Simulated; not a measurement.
Crystal: K₂PdF₆ (P-3m1, not sure to be the ambient phase, 9 atoms a cell, 14.3 Å³ an atom); planes in its conventional cell.

All values below come from r2SCAN (plane waves, PAW).

The gap is the functional's own, uncorrected, and κ follows it; spin-orbit coupling is left out. κ is the slowest decay found on a coarse mesh of wavevectors along the plane (8 × 4 for (110), 4 × 4 for (111)), at energies 0.13 eV apart, so small differences between the planes may not be resolved. Mid-gap values are interpolated between the computed energies.

| plane | area of the cell (Å²) | mid-gap κ (1/Å) | largest κ in the gap (1/Å) |
|---|---|---|---|
| (110) | 45.4 | 0.54 | 0.59 |
| (111) | 53.3 | 0.59 | (withheld) |

Q: The slowest decay depends on the direction. Supply the withheld values.

A: 
- (111), largest κ in the gap (1/Å): 0.60
